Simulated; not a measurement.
LiF (Fm-3m), PBEsol, rigid bands: N_v = 2.28e21 cm⁻³ at 300 K and a hole conductivity mass of 3.48 mₑ.

**Question.** For 1e16 holes per cm³ at 300 K, place the Fermi level, estimate the Seebeck coefficient of a parabolic band with constant τ, and give mobility and conductivity for τ = 10 fs.

**Answer.** The level lies k_BT ln(N_v/p) = 0.319 eV above the valence-band maximum. S ≈ +(k_B/e)[ln(N_v/p) + 5/2] = 1279 μV/K, against 1247 μV/K from the full bands (mean over directions). μ = eτ/m = 5.05 cm²/(V·s) and σ = peμ = 0.00810 S/cm. τ is assumed, not computed.

Band transport and this doping are assumed; polarons and phonon drag are left out. Spin-orbit coupling is left out.
